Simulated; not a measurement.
InSb: response to strain

Consider InSb in the zinc blende structure (space group F-43m, No. 216).

```xyz
2
Lattice="0.0000 3.2248 3.2248 3.2248 0.0000 3.2248 3.2248 3.2248 0.0000" Properties=species:S:1:pos:R:3 pbc="T T T"
In     0.0000     0.0000     0.0000
Sb     1.6124     1.6124     1.6124
```

Strains are applied to the cell and any free atomic positions relax.

Method: plane-wave PAW DFT at the LDA level (unnamed code 420 eV), no spin-orbit coupling.

Computed cases, in order: isotropic strain −3.00 %; isotropic strain −2.00 %; isotropic strain −1.50 %; isotropic strain −1.00 %; isotropic strain −0.50 %; the unstrained base; isotropic strain +0.50 %; isotropic strain +1.00 %; isotropic strain +1.50 %; isotropic strain +2.00 %; isotropic strain +2.50 %; isotropic strain +3.00 %.

Question: Between which two neighbouring cases does the band gap open or close?

Answer: Between isotropic strain −2.00 % (0.006 eV, barely open) and isotropic strain −1.50 % (zero). The whole series: isotropic strain −3.00 %: 0.19 eV; isotropic strain −2.00 %: 0.006 eV; isotropic strain −1.50 %: zero; isotropic strain −1.00 %: zero; isotropic strain −0.50 %: zero; the unstrained base: zero; isotropic strain +0.50 %: zero; isotropic strain +1.00 %: zero; isotropic strain +1.50 %: zero; isotropic strain +2.00 %: zero; isotropic strain +2.50 %: zero; isotropic strain +3.00 %: zero.

Spin-orbit coupling, missing from the scalar runs, can matter with Sb. No phonon test of stability was made. The final runs are not spin-polarised. A zero or small gap of InSb can be the functional's error rather than a property of the material.
